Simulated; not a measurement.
Consider BAs in the zinc blende structure (space group F-43m, No. 216).

```
CELL_PARAMETERS angstrom
      0.00000     2.38393     2.38393
      2.38393     0.00000     2.38393
      2.38393     2.38393     0.00000
ATOMIC_POSITIONS crystal
  As 0.75000 0.75000 0.75000
  B  0.00000 0.00000 0.00000
```

Cartesian axes are those of the cell as printed.

Levels (PAW): PBEsol (420 eV, no SOC); r2SCAN (500 eV, no spin-orbit coupling).

Its gap is 1.08 eV with PBEsol and 1.37 eV with r2SCAN.

It is then changed as follows: uniaxial strain ε_yy = +2.08 %, all other strain components held at zero, atoms relaxed at fixed cell.

With PBEsol the gap becomes 0.95 eV.

If the r2SCAN correction stayed the same, what would the r2SCAN gap be, and what does the r2SCAN run give?

A rigid correction of +0.29 eV gives 1.24 eV. The r2SCAN run gives 1.23 eV, so the two effects roughly add.

Single points use the geometry relaxed with PBEsol. No phonon test of stability was made.
